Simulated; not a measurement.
Base system: ZrO₂ (space group Pca2_1, No. 29).

```xyz
12
Lattice="5.2569 0.0000 0.0000 0.0000 5.0502 0.0000 0.0000 0.0000 5.0705" Properties=species:S:1:pos:R:3 pbc="T T T"
Zr     0.1644     1.3492     1.2540
Zr     5.0925     3.7009     3.7893
Zr     2.7928     3.7009     1.2540
Zr     2.4640     1.3492     3.7893
O      1.9300     0.3533     0.5507
O      3.3269     4.6969     3.0859
O      4.5585     4.6969     0.5507
O      0.6984     0.3533     3.0859
O      1.2188     2.7175     0.0004
O      4.0381     2.3327     2.5356
O      3.8473     2.3327     0.0004
O      1.4096     2.7175     2.5356
```

Calculations: PBEsol/PAW, no spin-orbit coupling, earlier PAW set.

For the base:

| Quantity | Value |
|---|---|
| Valence-band top at Γ | 0.00, -0.11, -0.25 eV |
| Band gap | 3.87 eV |
| Width of the top valence band | 0.83 eV |
| Gap character (band edges sought only on a Γ-centred 5×5×5 mesh and along symmetry lines, so the true conduction-band minimum may lie near the point named) | indirect, Γ → k = (0.200, 0.400, 0.400) in the run's primitive reciprocal basis |

One thing is altered: the cell is scaled by 1.0139 in all directions; the atoms relax in the strained cell.

Q: Predict the new valence-band top at Γ, energy relative to the base, band gap, width of the top valence band, largest internal atomic displacement and gap character.

A: The valence-band top at Γ (three highest levels, from the VBM) becomes 0.00, -0.11, -0.28 eV (base: 0.00, -0.11, -0.25 eV); the energy increases by 12 meV/atom; the band gap falls by 0.07 eV (3.87 eV → 3.80 eV); the width of the top valence band stays 0.83 eV; the largest internal atomic displacement comes out as 0.068 Å; the gap character stays indirect, Γ → k = (0.200, 0.400, 0.400) in the run's primitive reciprocal basis.

Stability against distortions was not tested. This is not the structure that ZrO2 has at room temperature and ambient pressure.
